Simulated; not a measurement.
Start from HgS in the zinc blende structure (space group F-43m, No. 216; a = 5.992 Å). Axes: x, y, z lie along the cube axes.

Structures relaxed with PBE, no SOC.

Base:

Simulated powder pattern, Cu Kα1, λ = 1.54056 Å (kinematic, ideal powder, no thermal factors, no anomalous dispersion; the 8 strongest lines at most, above 2 %, up to 2θ = 90°):

```
2θ (°)  I/Imax (%)    hkl
------  ----------  -----
25.73          100  (111)
29.80           35  (200)
42.64           52  (220)
50.48           49  (311)
68.16           20  (331)
70.19           13  (420)
78.07           18  (422)
83.83           16  (333)
```

Perturbation: compressive biaxial strain of 4.38 % in the plane normal to [110], as in epitaxy on a mismatched substrate; the out-of-plane cell vector and the atoms relax.

After the change:

Simulated powder pattern, Cu Kα1, λ = 1.54056 Å (kinematic, ideal powder, no thermal factors, no anomalous dispersion; the 8 strongest lines at most, above 2 %, up to 2θ = 90°):

| 2θ (°) | d (Å) | I/Imax (%) | hkl |
|---|---|---|---|
| 25.43 | 3.500 | 100 | (111) |
| 26.93 | 3.308 | 97 | (1 1 -1) |
| 29.89 | 2.986 | 47 | (200) |
| 31.20 | 2.865 | 22 | (020) |
| 40.80 | 2.210 | 20 | (202) |
| 43.75 | 2.067 | 66 | (220) |
| 49.57 | 1.838 | 37 | (311) |
| 52.13 | 1.753 | 47 | (131) |

The indices refer to the base's conventional cell; one index is shown for lines that coincide. The space group is now Imm2 (No. 44).

Whether these cells are dynamically stable was not tested. The final runs are not spin-polarised.
